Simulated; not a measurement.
Take PbTe in the rock salt structure (space group Fm-3m, No. 225; a = 6.380 Å) as the base.

Computed with an electronic-structure code, LDA, PAW, cutoff 420 eV, no SOC.

Base values:

The valley order is L along ⟨111⟩ 0.57 eV; a point along ⟨110⟩, about 0.6 Å⁻¹ from Γ 1.18 eV; a point along ⟨100⟩, about 0.4 Å⁻¹ from Γ 1.70 eV and the electron mass comes out as 0.24 mₑ along k, 0.095 mₑ across (at L).

Modification: the cell is scaled by 1.0100 in all directions, atoms relaxed at fixed cell.

Problem. Predict the new energy relative to the base.

Solution. The energy increases by 4.3 meV/atom.

Problem. What happens to the valley order?

Solution. The valley order (the lowest conduction-band minima on the path, energy above the VBM, named in the base's zone) goes from L along ⟨111⟩ 0.57 eV; a point along ⟨110⟩, about 0.6 Å⁻¹ from Γ 1.18 eV; a point along ⟨100⟩, about 0.4 Å⁻¹ from Γ 1.70 eV to L along ⟨111⟩ 0.63 eV; a point along ⟨110⟩, about 0.6 Å⁻¹ from Γ 1.22 eV; a point along ⟨100⟩, about 0.3 Å⁻¹ from Γ 1.68 eV. The valleys away from L are read at the points of a coarse band path, which differ between the two cells, so the small shift of the ⟨100⟩ valley in place and energy is not resolved.

Problem. Estimate the effect on the mean gap deformation potential ΔEg/Δln V.

Solution. The mean gap deformation potential ΔEg/Δln V amounts to +2.1 eV.

Problem. What does the calculation give for the electron mass after the change?

Solution. The electron mass becomes 0.25 mₑ along k, 0.096 mₑ across (at L) (base: 0.24 mₑ along k, 0.095 mₑ across (at L)).

With Pb and Te present, leaving out spin-orbit coupling can change the band edges. The base cell is relaxed to zero pressure at this level; only the scaled cell is strained. Masses are band curvatures over ±0.01 Å⁻¹ around the edge. Along k means along the line from Γ to the band edge. Whether these cells are dynamically stable was not tested.
